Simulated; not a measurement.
```
Cs2LaNaCl6
1.0
    0.00000     5.45758     5.45758
    5.45758     0.00000     5.45758
    5.45758     5.45758     0.00000
Cs Na La Cl
2 1 1 6
Cartesian
  8.18638   8.18638   8.18638
  2.72879   2.72879   2.72879
  5.45758   5.45758   5.45758
  0.00000   0.00000   0.00000
  2.73821   5.45758   5.45758
  8.17696   5.45758   5.45758
  5.45758   2.73821   5.45758
  5.45758   8.17696   5.45758
  5.45758   5.45758   2.73821
  5.45758   5.45758   8.17696
```

The cell is a database entry relaxed within its symmetry; it need not be the phase found at ambient conditions.

Question: Is this relaxed cell dynamically stable according to harmonic phonons (finite displacements on a 2×2×2 mesh, PBEsol functional, plane-wave PAW, k mesh 4×4×4)? If not, where is the strongest instability?

Answer: No. The softest mode is 38i cm⁻¹ at q = (0.000, 0.000, 0.000) in fractions of the reciprocal vectors of this cell, and 4 of the 8 wave vectors of the mesh carry a mode beyond 15i cm⁻¹.
